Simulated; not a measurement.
Start of a relaxation of an H-capped wurtzite GaN nanowire along [0001], 12 atoms a period besides the caps:

```yaml
crystal:
  lattice:
    - [17.00000, 0.00000, 0.00000]
    - [0.00000, 18.00000, 0.00000]
    - [0.00000, 0.00000, 5.24000]
  atoms:
    - { symbol: Ga, position: [0.40529, 0.44836, 0.00000] }
    - { symbol: N, position: [0.40529, 0.44836, 0.37600] }
    - { symbol: Ga, position: [0.40529, 0.55164, 0.50000] }
    - { symbol: N, position: [0.40529, 0.55164, 0.87600] }
    - { symbol: Ga, position: [0.50000, 0.39672, 0.50000] }
    - { symbol: N, position: [0.50000, 0.39672, 0.87600] }
    - { symbol: Ga, position: [0.50000, 0.60328, 0.00000] }
    - { symbol: N, position: [0.50000, 0.60328, 0.37600] }
    - { symbol: Ga, position: [0.59471, 0.44836, 0.00000] }
    - { symbol: N, position: [0.59471, 0.44836, 0.37600] }
    - { symbol: Ga, position: [0.59471, 0.55164, 0.50000] }
    - { symbol: N, position: [0.59471, 0.55164, 0.87600] }
    - { symbol: H, position: [0.33027, 0.40745, 0.90177] }
    - { symbol: H, position: [0.35480, 0.42083, 0.44211] }
    - { symbol: H, position: [0.33027, 0.59255, 0.40177] }
    - { symbol: H, position: [0.35480, 0.57917, 0.94211] }
    - { symbol: H, position: [0.50000, 0.31490, 0.40177] }
    - { symbol: H, position: [0.50000, 0.34165, 0.94211] }
    - { symbol: H, position: [0.50000, 0.68509, 0.90177] }
    - { symbol: H, position: [0.50000, 0.65835, 0.44211] }
    - { symbol: H, position: [0.66973, 0.40745, 0.90177] }
    - { symbol: H, position: [0.64520, 0.42083, 0.44211] }
    - { symbol: H, position: [0.66973, 0.59255, 0.40177] }
    - { symbol: H, position: [0.64520, 0.57917, 0.94211] }
```

Method: PBE (plane waves to 420 eV, PAW). Mesh 1×1×6. No spin polarisation. Isolated but for its images some 11 Å away. An idealised model, cut from the bulk lattice. Fermi–Dirac width 0.02 eV. Atoms and the period are free.

### Question
What does it relax into, and how much energy is released?

### Answer
The free energy falls by 0.770 eV a period.

```yaml
crystal:
  lattice:
    - [17.00000, 0.00000, 0.00000]
    - [0.00000, 18.00000, 0.00000]
    - [0.00000, 0.00000, 5.31254]
  atoms:
    - { symbol: Ga, position: [0.40151, 0.44630, 0.99950] }
    - { symbol: N, position: [0.40969, 0.45076, 0.37295] }
    - { symbol: Ga, position: [0.40151, 0.55370, 0.49950] }
    - { symbol: N, position: [0.40969, 0.54924, 0.87295] }
    - { symbol: Ga, position: [0.50000, 0.39259, 0.49951] }
    - { symbol: N, position: [0.50000, 0.40151, 0.87295] }
    - { symbol: Ga, position: [0.50000, 0.60741, 0.99951] }
    - { symbol: N, position: [0.50000, 0.59849, 0.37295] }
    - { symbol: Ga, position: [0.59849, 0.44630, 0.99950] }
    - { symbol: N, position: [0.59031, 0.45076, 0.37295] }
    - { symbol: Ga, position: [0.59849, 0.55370, 0.49950] }
    - { symbol: N, position: [0.59031, 0.54924, 0.87295] }
    - { symbol: H, position: [0.32504, 0.40460, 0.91248] }
    - { symbol: H, position: [0.36016, 0.42375, 0.43495] }
    - { symbol: H, position: [0.32504, 0.59540, 0.41248] }
    - { symbol: H, position: [0.36016, 0.57625, 0.93495] }
    - { symbol: H, position: [0.50000, 0.30919, 0.41248] }
    - { symbol: H, position: [0.50000, 0.34749, 0.93495] }
    - { symbol: H, position: [0.50000, 0.69081, 0.91248] }
    - { symbol: H, position: [0.50000, 0.65251, 0.43495] }
    - { symbol: H, position: [0.67496, 0.40460, 0.91248] }
    - { symbol: H, position: [0.63984, 0.42375, 0.43495] }
    - { symbol: H, position: [0.67496, 0.59540, 0.41248] }
    - { symbol: H, position: [0.63984, 0.57625, 0.93495] }
```
